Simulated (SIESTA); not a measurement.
# Short convergence ladders for NiSi₂ (I4mm, 3 atoms in the cell)

```
CELL_PARAMETERS angstrom
      0.00000     2.69688     2.69688
      2.69688     0.00000     2.69688
      2.69688     2.69688     0.00000
ATOMIC_POSITIONS crystal
  Si 0.25000 0.25000 0.25000
  Si 0.75000 0.75000 0.75000
  Ni 0.00927 0.00927 0.99073
```

Base method: GGA PBE, numerical atomic orbitals DZP, PseudoDojo PBE standard norm-conserving potentials (rewritten from UPF to PSML) (SIESTA 5.4.2).

Base settings: XC.functional = GGA; XC.authors = PBE; potentials = PseudoDojo PBE standard; PAO.BasisSize = DZP; PAO.EnergyShift = 0.01 Ry; MeshCutoff = 400 Ry; kgrid.MonkhorstPack = 4 4 4; OccupationFunction = MP; OccupationMPOrder = 0; ElectronicTemperature = 100 meV.

**The cutoff of the real-space grid**

The k-point mesh stays at the base's, so the ladder's end is converged at best in this setting alone.

Only quantities that move along the ladder and can be compared are tabulated.

| MeshCutoff | free energy less the last step's (meV/atom) | pressure (GPa) | largest difference of a force vector from the last step's (eV/Å) |
|---|---|---|---|
| 160 Ry (164 Ry used) | -25.46 | 4.87 | 0.039 |
| 220 Ry (256 Ry used) | -7.07 | 4.02 | 0.022 |
| 360 Ry (369 Ry used) | -2.04 | 4.01 | 0.001 |
| 400 Ry (456 Ry used) | -1.17 | 3.82 | 0.003 |
| 480 Ry (657 Ry used) | -0.22 | 3.94 | 0.000 |
| 960 Ry (1026 Ry used) | 0.00 | 3.94 | 0.000 |

Coarsest MeshCutoff that holds the forces within 0.02 eV/Å of the last step, with all finer ones: 360 Ry (369 Ry used); the step before is off by 0.022 eV/Å.

Coarsest MeshCutoff that holds the pressure within 0.05 GPa of the last step, with all finer ones: 480 Ry (657 Ry used); the step before is off by 0.11 GPa.

Coarsest MeshCutoff that holds the free energy within 0.5 meV/atom of the last step, with all finer ones: 480 Ry (657 Ry used); the step before is off by 1.2 meV/atom.

**The cutoff for other potential files**

Level: DFT, GGA PBE, numerical atomic orbitals DZP, PseudoDojo PBE stringent norm-conserving potentials (rewritten from UPF to PSML).

In this ladder: pseudopotentials = PseudoDojo PBE stringent.

The second cell is the first with its lattice scaled by 0.98.

The k-point mesh stays at the base's, so the ladder's end is converged at best in this setting alone.

Only quantities that move along the ladder and can be compared are tabulated.

| MeshCutoff | free energy less the last step's (meV/atom) | energy of the compressed cell less the first (meV/atom) | pressure (GPa) | largest difference of a force vector from the last step's (eV/Å) |
|---|---|---|---|---|
| 220 Ry (256 Ry used) | -7.73 | 44.32 | 4.04 | 0.023 |
| 280 Ry (292 Ry used) | -5.02 | 43.82 | 4.04 | 0.003 |
| 340 Ry (369 Ry used) | -2.16 | 43.05 | 4.05 | 0.002 |
| 400 Ry (456 Ry used) | -1.18 | 43.37 | 3.82 | 0.005 |
| 600 Ry (657 Ry used) | -0.13 | 43.05 | 3.95 | 0.005 |
| 800 Ry (831 Ry used) | 0.00 | 43.03 | 4.02 | 0.000 |

Coarsest MeshCutoff that holds the energy of the compressed cell less the first within 1 meV/atom of the last step, with all finer ones: 280 Ry (292 Ry used); the step before is off by 1.3 meV/atom.

Coarsest MeshCutoff that holds the pressure within 0.1 GPa: not settled: the last two steps still differ by 0.06 GPa, over half the tolerance, so the ladder does not show it.

Coarsest MeshCutoff that holds the forces within 0.02 eV/Å of the last step, with all finer ones: 280 Ry (292 Ry used); the step before is off by 0.023 eV/Å.

The energy difference between the two cells stays within 1 meV/atom of the last step's from 280 Ry on, the total only from 600 Ry on: much of the error is common to both cells and cancels.

On the base run: the starting cell has typed, rounded lattice constants, without a prior relaxation at this level. Its lattice was rescaled by up to half a per cent. One atom was moved a little off its site on purpose. Spin polarisation is off. Values carry the incompleteness of an atom-centred basis. In the base run, with a pressure of about 4 GPa the cell is away from its equilibrium volume at this level. Without a gap the 4 4 4 k-point mesh is coarse (it stands for a supercell whose shortest vector is 15 Å).

Left out of this page: 2 runs of the series outside the window shown, repeating another row's setting, or not comparable.
